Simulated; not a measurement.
A structure of hexagonal La2O3 (0 0 1) on silicon (1 1 1) (film strained to the substrate, faces as cut) off equilibrium:

```
CELL_PARAMETERS angstrom
      3.86787     0.00000    -0.02002
      1.93394     3.34968     0.00993
      0.17281     1.84749    29.35916
ATOMIC_POSITIONS crystal
  Si 0.49484 0.20229 0.03575
  Si 0.47714 0.16357 0.11330
  Si 0.81861 0.48235 0.13971
  Si 0.84916 0.43866 0.22043
  Si 0.19133 0.75631 0.24718
  Si 0.21926 0.70684 0.32783
  Si 0.56086 0.02346 0.35463
  Si 0.58377 0.96793 0.43549
  Si 0.92142 0.28402 0.46194
  Si 0.82357 0.26869 0.53780
  La 0.96533 0.92215 0.73074
  La 0.28175 0.34487 0.62470
  O  0.61669 0.62764 0.67700
  O  0.94339 0.03165 0.59171
  O  0.30531 0.24068 0.75573
  La 0.03081 0.81595 0.94913
  La 0.33049 0.18774 0.84299
  O  0.67827 0.49440 0.89699
  O  0.98936 0.86943 0.81824
  O  0.37580 0.13321 0.98170
```

Calculation: PBE (plane waves to 420 eV, PAW). Scalar-relativistic, without spin–orbit coupling; the runs are not spin-polarised. Its k-point mesh 7×7×1, Fermi–Dirac width 0.05 eV.

### Question
What forces act on the atoms (eV/Å, in the order given), and what is the pressure?

### Answer
```csv
atom,Fx,Fy,Fz
Si1,1.314,0.631,-1.048
Si2,-0.711,-0.347,0.619
Si3,0.072,-0.006,0.011
Si4,-0.077,-0.063,0.027
Si5,-0.026,-0.035,0.005
Si6,-0.026,-0.010,0.009
Si7,-0.068,-0.117,-0.018
Si8,-0.220,0.042,-0.086
Si9,0.360,-0.769,-0.721
Si10,-0.518,1.417,1.158
La11,0.000,0.078,0.649
La12,0.101,0.147,-0.664
O13,0.086,0.013,-0.351
O14,0.209,-0.784,0.524
O15,0.033,-0.003,-0.137
La16,0.156,0.097,0.653
La17,0.059,0.053,-0.623
O18,0.028,0.034,0.337
O19,0.009,0.012,0.123
O20,-0.779,-0.390,-0.466
```

Pressure: 0.26 GPa.
